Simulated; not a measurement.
The starting structures come from a database of crystals and need not be the phases stable at ambient conditions.

By LDA and PBEsol, the system below comes out a metal.

```yaml
crystal:
  lattice:
    - [3.08334, 0.00000, 0.00000]
    - [0.00000, 4.36050, 0.00000]
    - [0.00000, 2.18025, 2.18025]
  atoms:
    - { symbol: Sb, position: [0.00000, 0.00000, 0.00000] }
```

Space group of this cell: Pm-3m, simple cubic. The cell is taken as given; by PBEsol its mean pressure is -1.4 GPa.

The current runs along the normal of the first two printed vectors, the (110) plane. All runs by the program, plane waves and PAW, without spin-orbit coupling; the base is PBEsol.

| run | mean pressure (GPa) | G/A, both spins (10¹⁵ S/m²) |
|---|---|---|
| base | -1.4 | 1.08 |
| all lengths scaled by 0.98 | 2.6 | 1.12 |
| all lengths scaled by 1.02 | -4.3 | 1.07 |
| lda in place of pbesol | -2.5 | 1.09 |
| lengths across the current scaled by 0.98, ions clamped | 1.2 | 1.11 |
| lengths across the current scaled by 1.02, ions clamped | -3.4 | 1.07 |
| lengths along the current scaled by 0.97, ions clamped | 0.6 | [?] |
| lengths along the current scaled by 1.03, ions clamped | -2.9 | 1.09 |

**Question.** Fill in the missing entries.

**Answer.** 
- lengths along the current scaled by 0.97, ions clamped, G/A, both spins (10¹⁵ S/m²): 1.10
